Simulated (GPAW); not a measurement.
A self-consistent single point of AlNi₃ (Pm-3m, 4 atoms in the cell) with GPAW.

Method: LDA (Perdew-Wang 92), GPAW PAW datasets LDA (gpaw-data 1.0.1) (plane waves; GPAW).

```xyz
4
Lattice="3.5287 0.0000 0.0000 0.0000 3.5287 0.0000 0.0000 0.0000 3.5287" Properties=species:S:1:pos:R:3 pbc="T T T"
Al     0.0000     0.0000     0.0000
Ni     0.0000     1.7643     1.7643
Ni     1.7643     0.0000     1.7643
Ni     1.7643     1.7643     0.0000
```
Moments meant for the start (each program seeds them in its own way; μB, in the order of the atoms Al Ni Ni Ni): 0.0 2.0 2.0 2.0.

Reference input (self-consistent single point, DFT PBE, plane waves, GPAW PAW datasets PBE (gpaw-data 1.0.1)): spinpol = true; mode = pw; ecut = 850 eV; xc = PBE; kpts = 8 8 8; mesh shift (steps) = 0 0 0; occupations.name = methfessel-paxton; occupations.width = 0.1 eV; occupations.order = 0; nbands = -8; convergence.density = 1e-05 e/electron; convergence.energy = 1e-05 eV/electron. This run's input differs from it in these lines:

```diff
@@ -18,3 +18,3 @@
             mode={'name': 'pw', 'ecut': 850},
-            xc='PBE',
+            xc='LDA',
             kpts={'size': (8, 8, 8), 'gamma': True},
```

Its files differ too (potentials: GPAW PAW datasets LDA (gpaw-data 1.0.1)).

Log, with long lists cut:

```
     iter     time        total  log10-change:  magmom
                         energy   eigst   dens
iter:   1 --:--:--   -29.617495                   +6.0087
iter:   2 --:--:--   -30.962103   -0.25  -1.69    +2.9277
iter:   3 --:--:--   -31.238171   -0.84  -1.71    +0.9058
iter:   4 --:--:--   -31.258676   -1.66  -1.82    +0.9498
iter:   5 --:--:--   -31.324332   -2.01  -1.96    +0.8474
iter:   6 --:--:--   -31.368117   -2.62  -2.32    +0.7337
iter:   7 --:--:--   -31.335145   -2.98  -2.30    +0.7057
iter:   8 --:--:--   -31.336587   -4.02  -2.90    +0.7226
iter:   9 --:--:--   -31.334162   -4.22  -2.87    +0.7185
   [... lines left out ...]
iter:  16 --:--:--   -31.334053c  -7.47c -3.69    +0.5744
iter:  17 --:--:--   -31.334050c  -8.21c -3.76    +0.5741
iter:  18 --:--:--   -31.334012c  -6.30  -3.77    +0.5740
iter:  19 --:--:--   -31.334012c  -7.60c -4.15    +0.5741
iter:  20 --:--:--   -31.334008c  -8.48c -4.20    +0.5738
iter:  21 --:--:--   -31.334001c  -6.90  -4.24    +0.5744
iter:  22 --:--:--   -31.334006c  -6.69  -4.48    +0.5738
iter:  23 --:--:--   -31.334000c  -6.90  -4.13    +0.5744
iter:  24 --:--:--   -31.334001c  -8.53c -4.91    +0.5746
iter:  25 --:--:--   -31.334015c  -8.08c -4.97    +0.5769
iter:  26 --:--:--   -31.334016c  -9.13c -5.23c   +0.5771
Converged after 26 iterations.

Dipole moment: (-0.000000, -0.000000, -0.000000) |e|*Ang

Total magnetic moment: (0.000000, 0.000000, 0.577083)
Local magnetic moments:
   0 Al ( 0.000000,  0.000000, -0.008902)
   1 Ni ( 0.000000,  0.000000,  0.207644)
   2 Ni ( 0.000000,  0.000000,  0.207644)
   3 Ni ( 0.000000,  0.000000,  0.207644)

Energy contributions relative to reference atoms: (reference = -130480.208917)

Kinetic:        +21.253628
Potential:      -12.653193
External:        +0.000000
XC:             -40.088945
Entropy (-ST):   -0.021096
Local:           +0.165042
SIC:             +0.000000
--------------------------
Free energy:    -31.344565
Extrapolated:   -31.334016

Spin contamination: 0.050235 electrons
Showing only first 2 kpts
                      Up                     Down
   [... lines left out ...]
Fermi level: 8.50188
No gap
   [... lines left out ...]
Energy (eV): -31.334016

Forces in eV/Ang:
  0 Al    0.00000    0.00000    0.00000
  1 Ni    0.00000    0.00000    0.00000
  2 Ni    0.00000    0.00000    0.00000
  3 Ni    0.00000    0.00000    0.00000

Stress tensor:
     0.043523     0.000000     0.000000
     0.000000     0.043523     0.000000
     0.000000     0.000000     0.043523
Stress (GPa, Voigt): [6.9731 6.9731 6.9731 0.     0.     0.    ]
```

The run converged in 26 iterations. GPAW prints stress with tension positive. Against the reference run the pressure goes from 7.97 to -6.97 GPa and the size of the net moment goes from 0.19 to 0.14 μB/atom.

The starting cell comes from a database of computed structures (which also holds hypothetical and non-ambient phases and stackings), without a prior relaxation at this level. Its lattice was rescaled by a random factor within 2.5 % of one. The moments shrank to a small part of their start, a low-spin state that need not be the lowest. With a pressure of about -7 GPa the cell is away from its equilibrium volume at this level.

Cost on one core of a shared machine: roughly 2 min.
